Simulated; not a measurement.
Cubic perovskite SrZrO₃ (cubic high-temperature phase)

Computed with r²SCAN+rVV10 (plane waves, PAW).

Numerical settings: plane-wave cutoff 560 eV, 8×8×8 k mesh, Fermi–Dirac smearing 0.01 eV, scalar-relativistic PAW data made under PBE.

Cell (relaxed at this level):

Space group Pm-3m (No. 221); a = 4.137 Å, b = 4.137 Å, c = 4.137 Å, α = 90.00°, β = 90.00°, γ = 90.00°

```tsv
atom	site	symmetry	x	y	z
Sr	1b	m-3m	0.5000	0.5000	0.5000
Zr	1a	m-3m	0.0000	0.0000	0.0000
O	3d	4/mm.m	0.0000	0.0000	0.5000
```

```json
{
 "band_gap": "3.91 eV",
 "smallest_direct_gap_on_the_k_points_sampled": "4.21 eV"
}
```

Note: held by symmetry at 0 K, a high-temperature phase can be a saddle point.

Spin–orbit coupling is not included.

Static lattice: no zero-point or thermal effects.
